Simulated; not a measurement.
Base system: HgF₂ in the fluorite structure (space group Fm-3m, No. 225; a = 5.539 Å). Axes: x, y, z lie along the cube axes.

Structures relaxed with PBEsol, PAW, 420 eV (spin-orbit coupling left out).

Base:

Simulated powder pattern, Cu Kα1, λ = 1.54056 Å (kinematic, ideal powder, no thermal factors, no anomalous dispersion; the 14 strongest lines at most, above 2 %, up to 2θ = 90°):

```
2θ (°)  I/Imax (%)    hkl
------  ----------  -----
27.88          100  (111)
32.30           33  (200)
46.33           54  (220)
54.94           47  (311)
57.60          9.6  (222)
67.60          8.5  (400)
74.63           20  (331)
76.92           13  (420)
85.89           18  (422)
```

Perturbation: biaxial strain +0.50 %, plane normal [001], relaxed out of plane (Cartesian); in-plane vectors clamped, the third vector and the atoms free.

After the change:

Simulated powder pattern, Cu Kα1, λ = 1.54056 Å (kinematic, ideal powder, no thermal factors, no anomalous dispersion; the 14 strongest lines at most, above 2 %, up to 2θ = 90°):

```json
[
 {"2θ (°)": "27.83", "d (Å)": "3.203", "I/Imax (%)": "100", "hkl": "(111)"},
 {"2θ (°)": "32.13", "d (Å)": "2.783", "I/Imax (%)": "22", "hkl": "(200)"},
 {"2θ (°)": "32.46", "d (Å)": "2.756", "I/Imax (%)": "11", "hkl": "(002)"},
 {"2θ (°)": "46.08", "d (Å)": "1.968", "I/Imax (%)": "18", "hkl": "(220)"},
 {"2θ (°)": "46.32", "d (Å)": "1.958", "I/Imax (%)": "36", "hkl": "(202)"},
 {"2θ (°)": "54.69", "d (Å)": "1.677", "I/Imax (%)": "32", "hkl": "(311)"},
 {"2θ (°)": "55.12", "d (Å)": "1.665", "I/Imax (%)": "16", "hkl": "(113)"},
 {"2θ (°)": "57.49", "d (Å)": "1.602", "I/Imax (%)": "9.6", "hkl": "(222)"},
 {"2θ (°)": "67.22", "d (Å)": "1.392", "I/Imax (%)": "5.7", "hkl": "(400)"},
 {"2θ (°)": "74.24", "d (Å)": "1.276", "I/Imax (%)": "6.6", "hkl": "(331)"},
 {"2θ (°)": "74.60", "d (Å)": "1.271", "I/Imax (%)": "13", "hkl": "(313)"},
 {"2θ (°)": "76.46", "d (Å)": "1.245", "I/Imax (%)": "4.5", "hkl": "(420)"},
 {"2θ (°)": "85.54", "d (Å)": "1.134", "I/Imax (%)": "12", "hkl": "(422)"},
 {"2θ (°)": "86.06", "d (Å)": "1.129", "I/Imax (%)": "6.0", "hkl": "(224)"}
]
```

The indices refer to the base's conventional cell; one index is shown for lines that coincide. The space group is now I4/mmm (No. 139).

Stability against distortions was not tested.
